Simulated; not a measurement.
**A constructed model of the (111) surface of fcc Ir, a layer of Re in place of the second plane (bottom of the slab: a bare face, its two planes held)**

The numbers are results of PBE (plane waves to 420 eV, PAW), not measurements.

Model: 6-atom slab, 11.3 Å thick at the start with caps and adatoms (thin: gaps and levels are the slab's own), 16x16x1 mesh, Fermi-Dirac 0.1 eV, dipole correction, 2 atoms held, the rest relaxed; symmetry of the start imposed; no spin, no spin-orbit, no U. In PBE it is, or lies within 0.01 eV a 1x1 cell of, the lowest of the 2 structures of its composition computed so far; subsurface sites and larger cells were not tried.

The work function of the top face is 4.91 eV, the energy released by relaxation comes out as 0.18 eV and the cost comes out as about 80 core-seconds (a rough figure).
